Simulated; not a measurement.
Partial pair distribution functions of a relaxed model of amorphous Ge-Sb-Te (Ge12Sb12Te30), broadened by 0.06 Å; density 6.26 g/cm³. Method: PBE-D3(BJ), scalar-relativistic without spin-orbit coupling, PAW (unnamed code default set, large-core Te) (plane waves to 420 eV).

Preparation: random packing, a CHGNet melt and quench, and a DFT relaxation. The hot cell started wider than the set density and was brought back towards it in steps. It is the lowest in DFT energy of 4 quenches. It is a model cell: composition and starting density were chosen by hand, and all elements were melted together. The geometry includes D3(BJ) dispersion. A short ab initio anneal came between quench and relaxation. Its density started from a set value of 6.03 and ended at 6.26 g/cm³. The simulated quench (nominally 20 K/ps over its main leg) is rapid and tends to freeze in more defects than a deposited or slowly cooled glass has. Values belong to this one cell and scatter from quench to quench. The volume was free in the relaxation, at fixed shape. On a 2×2×2 Γ-centred mesh force components of up to 0.25 eV/Å stay, since the relaxation ran on one k-point at (1/4, 1/4, 1/4).

| r (Å) | g Ge-Te | g Sb-Te | g Ge-Ge | g Sb-Sb |
|---|---|---|---|---|
| 2.50 | 0.01 | 0.00 | 0.00 | 0.00 |
| 2.60 | 0.58 | 0.00 | 0.00 | 0.00 |
| 2.70 | 4.60 | 0.11 | 0.00 | 0.00 |
| 2.80 | 6.82 | 1.72 | 0.00 | 0.00 |
| 2.90 | 3.84 | 5.53 | 0.02 | 0.09 |
| 3.00 | 1.49 | 3.84 | 0.54 | 1.53 |
| 3.10 | 1.36 | 1.47 | 1.19 | 2.02 |
| 3.20 | 2.45 | 1.71 | 0.16 | 0.21 |
| 3.30 | 1.77 | 2.61 | 0.00 | 0.00 |
| 3.40 | 0.68 | 1.47 | 0.06 | 0.00 |
| 3.50 | 0.59 | 1.79 | 0.78 | 0.00 |
| 3.60 | 0.49 | 1.99 | 0.81 | 0.00 |
| 3.70 | 0.24 | 1.54 | 1.37 | 0.07 |
| 3.80 | 0.25 | 1.02 | 0.99 | 0.71 |
| 3.90 | 0.34 | 0.44 | 1.07 | 0.52 |
| 4.00 | 0.83 | 0.52 | 2.16 | 0.96 |
| 4.10 | 1.18 | 0.77 | 2.08 | 1.55 |
| 4.20 | 1.29 | 0.88 | 1.42 | 1.20 |
| 4.30 | 1.34 | 0.76 | 1.59 | 1.03 |
| 4.40 | 0.66 | 0.77 | 0.93 | 1.59 |
| 4.50 | 0.45 | 0.75 | 1.00 | 2.02 |
| 4.60 | 0.66 | 0.50 | 0.33 | 0.64 |
| 4.70 | 0.72 | 0.62 | 0.56 | 1.00 |
| 4.80 | 0.35 | 0.74 | 0.50 | 1.31 |
| 4.90 | 0.35 | 0.37 | 0.68 | 1.20 |
| 5.00 | 0.71 | 0.49 | 0.72 | 0.98 |
| 5.10 | 1.05 | 0.81 | 1.24 | 1.28 |
| 5.20 | 0.90 | 0.99 | 1.31 | 0.66 |
| 5.30 | 0.56 | 0.77 | 1.91 | 0.36 |
| 5.40 | 0.74 | 0.89 | 1.61 | 0.65 |
| 5.50 | 0.66 | 0.79 | 1.29 | 0.38 |
| 5.60 | 0.89 | 0.72 | 1.05 | 0.62 |
| 5.70 | 0.95 | 0.70 | 0.94 | 1.29 |
| 5.80 | 0.92 | 0.70 | 0.95 | 1.35 |
| 5.90 | 0.93 | 1.00 | 0.98 | 1.07 |

Within 3.04 Å each Ge has 3.17 Te neighbours on average.
